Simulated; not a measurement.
Start of a relaxation of BP-ML on BP-ML (BP-ML is planar boron phosphide; BP-ML a predicted or substrate-bound sheet, here free):

```xyz
28
Lattice="8.4817 0.0000 0.0000 -4.2408 7.3453 0.0000 0.0000 0.0000 21.5000" Properties=species:S:1:pos:R:3 pbc="T T T"
B      0.6058     1.7489     9.0000
B      0.0000     4.8969     9.0000
B      3.6350     0.6996     9.0000
B      3.0292     3.8476     9.0000
B      2.4233     6.9956     9.0000
B      6.0583     2.7982     9.0000
B     -3.0292     5.9462     9.0000
P      1.8175     0.3498     9.0000
P      1.2117     3.4978     9.0000
P      0.6058     6.6458     9.0000
P      4.2408     2.4484     9.0000
P      3.6350     5.5964     9.0000
P      7.2700     1.3991     9.0000
P     -1.8175     4.5471     9.0000
B      5.4525     3.8476    12.5000
B      3.0292     5.9462    12.5000
B     -0.6058     1.7489    12.5000
B      0.0000     4.8969    12.5000
B     -2.4233     6.9956    12.5000
B      2.4233     2.7982    12.5000
B      4.8467     0.6996    12.5000
P      4.8467     5.5964    12.5000
P      6.6642     0.3498    12.5000
P     -1.2117     3.4978    12.5000
P     -0.6058     6.6458    12.5000
P      1.2117     1.3991    12.5000
P      1.8175     4.5471    12.5000
P      4.2408     2.4484    12.5000
```

These are PBE+D3(BJ) (plane waves to 420 eV, PAW) values and carry that method's errors. No spin–orbit coupling. Its k-point mesh 6×6×1, Fermi–Dirac width 0.01 eV. A dipole correction is on.

Held fixed: the whole cell; free forces relaxed under 0.012 eV/Å.

Question: What does it relax into, and how much energy is released?

Answer: The energy falls by 0.088 eV, and the end has space group P312, which the start had and the run cannot lower; the largest move of an atom within the cell is 0.128 Å (P28).

```xyz
28
Lattice="8.4817 0.0000 0.0000 -4.2408 7.3453 0.0000 0.0000 0.0000 21.5000" Properties=species:S:1:pos:R:3 pbc="T T T"
B      0.6051     1.7490     8.8790
B      0.0000     4.8969     8.8953
B      3.6350     0.6997     8.8789
B      3.0292     3.8475     8.8789
B      2.4236     6.9948     8.8790
B      6.0582     2.7982     8.8789
B     -3.0287     5.9468     8.8790
P      1.8189     0.3505     8.8752
P      1.2104     3.4964     8.9023
P      0.6077     6.6453     8.9023
P      4.2408     2.4484     8.8715
P      3.6349     5.5949     8.8752
P      7.2687     1.3999     8.8752
P     -1.8180     4.5489     8.9023
B      5.4524     3.8475    12.6211
B      3.0287     5.9468    12.6210
B     -0.6051     1.7490    12.6210
B      0.0000     4.8969    12.6047
B     -2.4236     6.9948    12.6210
B      2.4234     2.7982    12.6211
B      4.8467     0.6997    12.6211
P      4.8467     5.5949    12.6248
P      6.6628     0.3505    12.6248
P     -1.2104     3.4964    12.5977
P     -0.6077     6.6453    12.5977
P      1.2130     1.3999    12.6248
P      1.8180     4.5489    12.5977
P      4.2408     2.4484    12.6285
```
